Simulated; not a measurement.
(GaSb)6/(InSb)6 zinc blende (001) superlattice on GaSb

A (001) superlattice of 6 double layers of GaSb and 6 of InSb (both in the zinc blende type), in-plane lattice that of GaSb; the cell holds Ga6Sb12In6.

These are PBE (plane waves to 420 eV, PAW) values and carry that method's errors. Scalar-relativistic, without spin–orbit coupling; with elements this heavy it can move edges by tenths of an eV. Its k-point mesh 7×7×1, Fermi–Dirac width 0.01 eV.

```
Property                                                                                 Value
-----------------------------------------------------------------------  ---------------------
period                                                                                 39.75 Å
in-plane lattice vector                                                                4.400 Å
strain of bulk InSb held on this lattice, in plane and along the normal  -6.24 %, then +6.20 %
PBE gap of the superlattice over the mesh and listed points off it               under 0.05 eV
```

```yaml
crystal:
  lattice:
    - [4.39963, 0.00000, 0.00000]
    - [0.00000, 4.39963, 0.00000]
    - [0.00000, 0.00000, 39.75178]
  atoms:
    - { symbol: Ga, position: [0.00000, 0.00000, 0.00225] }
    - { symbol: Sb, position: [0.50000, 0.00000, 0.04131] }
    - { symbol: Ga, position: [0.50000, 0.50000, 0.08031] }
    - { symbol: Sb, position: [0.00000, 0.50000, 0.11931] }
    - { symbol: Ga, position: [0.00000, 0.00000, 0.15829] }
    - { symbol: Sb, position: [0.50000, 0.00000, 0.19728] }
    - { symbol: Ga, position: [0.50000, 0.50000, 0.23626] }
    - { symbol: Sb, position: [0.00000, 0.50000, 0.27525] }
    - { symbol: Ga, position: [0.00000, 0.00000, 0.31425] }
    - { symbol: Sb, position: [0.50000, 0.00000, 0.35325] }
    - { symbol: Ga, position: [0.50000, 0.50000, 0.39231] }
    - { symbol: Sb, position: [0.00000, 0.50000, 0.43108] }
    - { symbol: In, position: [0.00000, 0.00000, 0.47565] }
    - { symbol: Sb, position: [0.50000, 0.00000, 0.51994] }
    - { symbol: In, position: [0.50000, 0.50000, 0.56427] }
    - { symbol: Sb, position: [0.00000, 0.50000, 0.60861] }
    - { symbol: In, position: [0.00000, 0.00000, 0.65294] }
    - { symbol: Sb, position: [0.50000, 0.00000, 0.69728] }
    - { symbol: In, position: [0.50000, 0.50000, 0.74162] }
    - { symbol: Sb, position: [0.00000, 0.50000, 0.78595] }
    - { symbol: In, position: [0.00000, 0.00000, 0.83029] }
    - { symbol: Sb, position: [0.50000, 0.00000, 0.87461] }
    - { symbol: In, position: [0.50000, 0.50000, 0.91891] }
    - { symbol: Sb, position: [0.00000, 0.50000, 0.96348] }
```
